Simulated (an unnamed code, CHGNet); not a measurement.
How the c axis length of Hf2Si (I4/mcm, No. 140, 6 atoms in the cell; start mp-9938) moves with the method

No measured value is used here.

Task: Put these levels in order of the c axis length that they give for Hf2Si (I4/mcm, No. 140, 6 atoms in the cell; start mp-9938), smallest first: CHGNet 0.3.0, CHGNet-r²SCAN, r²SCAN+rVV10 (unnamed code).

Result: r²SCAN+rVV10 (5.156 Å), CHGNet 0.3.0 (5.443 Å), CHGNet-r²SCAN (5.536 Å)

Density-functional levels without +SOC have no spin–orbit coupling. CHGNet-r²SCAN, r²SCAN+rVV10, CHGNet 0.3.0: the relaxation could not lower the start's symmetry, so the cell can be a saddle point above a distorted one. The unnamed code's density-functional and Hartree–Fock values are scalar-relativistic unless marked +SOC, with PAW data made under PBE.

Machine-learned potentials (CHGNet 0.3.0, CHGNet-r²SCAN) are trained on DFT data: a solid inside that data is no test of them.

A start named mp-… is a Materials Project structure, which need not be a measured phase.
